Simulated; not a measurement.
CdIn2Te4: band gap against strain

CdIn2Te4 (I-4, 34.475 Å³/atom and stress up to 0.01 GPa in the relaxed cell, c along z) under a strain ε along c (axis z), the other axes held. PBEsol in a plane-wave DFT program (PAW, default set), 420 eV, 8×8×8 Γ-centred mesh, Fermi-Dirac smearing 0.05 eV; ions are relaxed, or left where forces stay under 0.02 eV/Å, within the symmetry of each cell. Gaps are the smallest over the k-mesh and a band path, without spin-orbit coupling; in all rows the valence edge lies at Γ and the conduction edge at Γ.

Here s stands for strain and Eg for gap.

```
strain (%)  gap (eV)
----------  --------
0.00           0.804
0.75           0.795
1.50           0.784
2.25           0.773
3.00               ?
```

Fit Eg of the 4 rows that show it with a straight line. Means: s 1.1250, Eg 0.7890. About the means, the sum of products is -0.039000 and the sum of squares of s is 2.8125; the slope is their ratio. Least squares gives Eg = 0.8046 - 0.01387·s. Residuals (row less fit): -0.0006, 0.0008, 0.0002, -0.0004; standard error 0.0008 (degrees of freedom: 2). Over these rows the gap moves by -1.39 ± 0.05 eV per unit strain.

Task: Estimate the missing Eg (s = 3.00); what did the run itself give?

Result: Eg = 0.8046 - 0.01387 × 3.00 = 0.7630 eV. The calculation gives 0.761 eV, 0.0020 eV below the prediction (4.7 % of the range of Eg in the table). The row lies outside the fitted rows, so this is an extrapolation. From the scatter of the fitted rows alone, a prediction at this place has a standard error of 0.0012 eV, so the miss is 1.7 times that.

The start is a measured cell from the literature; how it stands against other phases or cation orders wasn't checked. Spin-orbit coupling is left out, which can shift this property for Cd(InTe2)2. Rows are the converged runs of the series near zero and its far end; series whose fitted rows scatter by over a few per cent of the range, as at a crossing or softening among them, aren't shown in this form, nor equations of state whose B0' disagrees with the runs' pressures. Most that stay on the fit to the last digits aren't either.
